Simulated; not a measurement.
**Free zigzag chain of Y atoms**

The numbers are results of PBE (plane waves to 420 eV, PAW), not measurements. Mesh 1×1×58. Collinear spin, started with parallel moments, and moments remain. It repeats along c; a and b span vacuum. A hypothetical model. Symmetry and one short period hold its shape; lower forms weren't sought. Pairing along the axis, which can open a gap, is among the distortions not tried. Fermi–Dirac width 0.02 eV.

| Property | Result |
|---|---|
| period along the axis (2 atoms) | 3.430 Å |
| net spin moment | 2.00 μB a period |
| PBE gap | none: two majority-spin bands cross at the Fermi level, between points of the mesh |

```xyz
2
Lattice="13.0000 0.0000 0.0000 0.0000 11.0000 0.0000 0.0000 0.0000 3.4297" Properties=species:S:1:pos:R:3 pbc="T T T"
Y      5.1337     5.5000     0.0000
Y      7.8663     5.5000     1.7149
```
